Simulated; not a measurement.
Cell and atoms of amorphous Ta$_{28}$B$_{8}$N$_{14}$:

```
CELL_PARAMETERS angstrom
      8.45815    -0.00603     0.04086
     -0.00603     8.71232     0.05056
      0.04086     0.05056     8.72648
ATOMIC_POSITIONS crystal
  Ta 0.03899 0.22933 0.05556
  Ta 0.25904 0.70416 0.50705
  Ta 0.73863 0.47670 0.00817
  Ta 0.44079 0.09666 0.39219
  Ta 0.77298 0.02998 0.50859
  Ta 0.31042 0.75661 0.84166
  Ta 0.51977 0.04542 0.72368
  Ta 0.04364 0.53816 0.20574
  Ta 0.98270 0.70778 0.97314
  Ta 0.90625 0.71065 0.43873
  Ta 0.33991 0.39655 0.45428
  Ta 0.89661 0.93876 0.20697
  Ta 0.23275 0.92789 0.13639
  Ta 0.93442 0.85936 0.72420
  Ta 0.40153 0.55309 0.11749
  Ta 0.98393 0.27648 0.38781
  Ta 0.61970 0.71186 0.65192
  Ta 0.25325 0.42497 0.81865
  Ta 0.56817 0.80466 0.31508
  Ta 0.63393 0.81551 0.97889
  Ta 0.91459 0.48711 0.69428
  Ta 0.69746 0.17603 0.18975
  Ta 0.38934 0.22951 0.05321
  Ta 0.10927 0.99103 0.46585
  Ta 0.67716 0.47070 0.37154
  Ta 0.81091 0.15050 0.84778
  Ta 0.19444 0.08536 0.79581
  Ta 0.57393 0.37303 0.70531
  B  0.09391 0.51073 0.47140
  B  0.49854 0.99834 0.13624
  B  0.40895 0.98280 0.94736
  B  0.59129 0.07596 0.97277
  B  0.98183 0.19327 0.63662
  B  0.78997 0.68694 0.18230
  B  0.79433 0.28555 0.57587
  B  0.00214 0.97562 0.95667
  N  0.04038 0.28255 0.78579
  N  0.37141 0.23730 0.63988
  N  0.45047 0.59891 0.35989
  N  0.30971 0.88747 0.35746
  N  0.55092 0.91664 0.52487
  N  0.09182 0.10156 0.24940
  N  0.40130 0.58074 0.68001
  N  0.85211 0.36920 0.19642
  N  0.19952 0.87987 0.66636
  N  0.20942 0.40597 0.06045
  N  0.48608 0.31515 0.26815
  N  0.49926 0.41911 0.93812
  N  0.77888 0.66771 0.82959
  N  0.21098 0.70334 0.07306
```

The numbers are results of PBE, scalar-relativistic without spin-orbit coupling (plane waves to 420 eV, PAW), not measurements. Neutral PBE cell, which sets pressure and energy: sampling: a 2×2×2 Γ-centred mesh; Fermi-Dirac width 0.1 eV; no spin polarisation. The usual formal charges leave 122 electrons over, so the level spacing at the Fermi energy parts defect or band states and needn't be the band gap.

The cell was made by melting and quenching with the CHGNet potential and then relaxed with DFT. N atoms were pushed apart under 1.9 Å during the dynamics, to hinder bonds among them. The hot cell started wider than the set density and was brought back towards it in steps. It is the lowest in DFT energy of 2 quenches. It is a model cell: composition and starting density were chosen by hand, and all elements were melted together. No dispersion term was used. Its density started from a set value of 14.60 and ended at 13.81 g/cm³. The simulated quench (nominally 300 K/ps over its main leg) is rapid and tends to freeze in more defects than a deposited or slowly cooled glass has. A cell of this size samples the disorder only roughly. Volume and shape were free in the relaxation.

Problem. Give the pressure and the spacing of the highest filled and lowest empty levels.

Solution. 
| Quantity | Result |
|---|---|
| Pressure on a 2×2×2 Γ-centred mesh (a residual near zero, since the volume was relaxed on a coarser sampling) | 0.13 GPa |
| Largest force and stress component on that mesh (the relaxation ran on one k-point at (1/4, 1/4, 1/4)) | 0.40 eV/Å and 0.4 GPa |
| Level spacing at the Fermi energy on a 2×2×2 Γ-centred mesh (PBE) | within the smearing (under twice its width) |

Neighbours within Ta-Ta 3.12 Å, Ta-B 2.49 Å, Ta-N 2.74 Å, B-B 1.97 Å, B-N 1.86 Å, N-N 1.70 Å count as bonded. Two cations that share two anions don't count as bonded, nor two that share one unless they lie closer than Ta-Ta 3.04 Å, Ta-B 2.42 Å, B-B 1.80 Å.
